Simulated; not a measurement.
**A computed series for ZnSiP2: response to strain**

Take ZnSiP2 in the chalcopyrite structure (space group I-42d, No. 122) as the base.

```xyz
8
Lattice="-2.6532 2.6532 5.1899 2.6532 -2.6532 5.1899 2.6532 2.6532 -5.1899" Properties=species:S:1:pos:R:3 pbc="T T T"
Zn     0.0000     0.0000     0.0000
Zn     0.0000     2.6532     2.5949
Si     0.0000     0.0000     5.1899
Si     2.6532     0.0000     2.5949
P      1.2580     1.3266     6.4874
P      1.3266    -1.2580     3.8924
P      1.3952     1.3266     1.2975
P      1.3266     3.9112    -1.2975
```

Cartesian axes are those of the cell as printed.

Strains are applied to the cell and any free atomic positions relax.

All numbers come from an electronic-structure code, LDA, PAW, cutoff 420 eV, scalar-relativistic without spin-orbit coupling.

```json
[
 {"case": "base", "electron mass": "1.5 mₑ along c, 0.24 mₑ across (at Γ)", "band gap": "1.11 eV", "volume per atom": "18.27 Å³", "hole mass": "0.17 mₑ along c, 0.36 mₑ across (at Γ)"},
 {"case": "uniaxial strain ε_xx = +0.75 %", "electron mass": "1.5 mₑ along z, 0.24 mₑ across (at Γ)", "band gap": "1.10 eV", "volume per atom": "18.40 Å³", "hole mass": "0.17 mₑ along z, 0.36 mₑ across (at Γ)"},
 {"case": "uniaxial strain ε_xx = +1.50 %", "electron mass": "1.6 mₑ along z, 0.25 mₑ across (at Γ)", "band gap": "1.09 eV", "volume per atom": "18.54 Å³", "hole mass": "0.16 mₑ along z, 0.36 mₑ across (at Γ)"},
 {"case": "uniaxial strain ε_xx = +2.25 %", "electron mass": "1.6 mₑ along z, 0.25 mₑ across (at Γ)", "band gap": "…", "volume per atom": "18.68 Å³", "hole mass": "0.16 mₑ along z, 0.36 mₑ across (at Γ)"},
 {"case": "uniaxial strain ε_xx = +3.00 %", "electron mass": "1.7 mₑ along z, 0.25 mₑ across (at Γ)", "band gap": "…", "volume per atom": "18.82 Å³", "hole mass": "0.16 mₑ along z, 0.37 mₑ across (at Γ)"}
]
```

### Question
Fill in the withheld entries from the trend.

### Answer

- uniaxial strain ε_xx = +2.25 %, band gap: 1.08 eV
- uniaxial strain ε_xx = +3.00 %, band gap: 1.07 eV

Effective masses come from finite differences of ±0.01 Å⁻¹. No phonon test of stability was made.
